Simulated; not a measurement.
Rh under a change: strain tensor (xx, yy, zz, yz, xz, xy) = (−0.63, −1.70, +0.54, +0.52, +2.07, −0.55) %

Consider Rh in the fcc (Cu type) structure (space group Fm-3m, No. 225; a = 3.832 Å; relaxed with 0.1 eV smearing). Axes: x, y, z lie along the cube axes.

Now apply this change: the symmetric strain tensor [-0.0063 -0.0055 0.0207; -0.0055 -0.0170 0.0052; 0.0207 0.0052 0.0054]; the atoms relax in the strained cell.

Calculations: PBE (plane waves to 420 eV, PAW, without spin-orbit coupling). Γ-centred 29×29×29 mesh, Fermi–Dirac width 0.1 eV.

```json
[
 {"quantity": "volume per atom", "base": "14.07 Å³", "changed": "13.81 Å³", "shift": "-0.26 Å³"},
 {"quantity": "space group", "base": "Fm-3m (No. 225)", "changed": "P-1 (No. 2)", "shift": "–"},
 {"quantity": "energy relative to the base (free energy F)", "base": "0 meV/atom", "changed": "+22 meV/atom", "shift": "+22 meV/atom"},
 {"quantity": "pressure (mean of the normal stresses, compression positive)", "base": "0.0 GPa", "changed": "5.6 GPa", "shift": "+5.6 GPa"},
 {"quantity": "band gap", "base": "zero", "changed": "zero", "shift": "–"},
 {"quantity": "stress (xx, yy, zz, yz, xz, xy; compression positive)", "base": "–", "changed": "(6.0, 7.5, 3.1, -2.0, -7.5, 2.3) GPa", "shift": "–"}
]
```

Final structure:

```
Rh
1.0
    0.02903     1.89339     1.93631
    1.94350    -0.00057     1.96591
    1.89339     1.87289     0.04953
Rh
1
Direct
  0.00000   0.00000   0.00000
```

Whether these cells are dynamically stable was not tested. All final runs are without spin polarisation.

The program is an electronic-structure code.
